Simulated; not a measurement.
Consider a (11-20) superlattice of 7 layers of GaAs and 7 of MgSe (both in the wurtzite type), in-plane lattice that of MgSe; the cell holds Ga14As14Mg14Se14 (GaAs and MgSe held in this type, which need not be the stable form). Offsets are the edge of MgSe less that of GaAs.

Methods: PBE (plane waves to 420 eV, PAW); HSE06 (plane waves to 420 eV, PAW). Geometries and values that name no level are of the first. No spin–orbit coupling; PBE gaps are too small against experiment. Its k-point mesh 4×5×1, Fermi–Dirac width 0.01 eV. HSE06 ran on meshes of its own (3×3×1, 3×3×5); its edges and gaps are taken over the mesh and over extra points off it, mostly where PBE has its edges.

### Question
Predict its period, gap and band alignment.

### Answer
```
Item                                                                                              Result
-----------------------------------------------------------------------  -------------------------------
period                                                                                           28.86 Å
in-plane lattice vector                                                                          7.374 Å
strain of bulk GaAs held on this lattice, in plane and along the normal  +5.15 and +2.85 %, then -1.71 %
PBE gap of the superlattice over the mesh and listed points off it                               0.47 eV
HSE06 gap of the superlattice over the mesh and listed points off it                             1.17 eV
valence offset with the HSE06 line-up                                                           -1.99 eV
conduction offset with the HSE06 line-up                                                        +1.32 eV
```
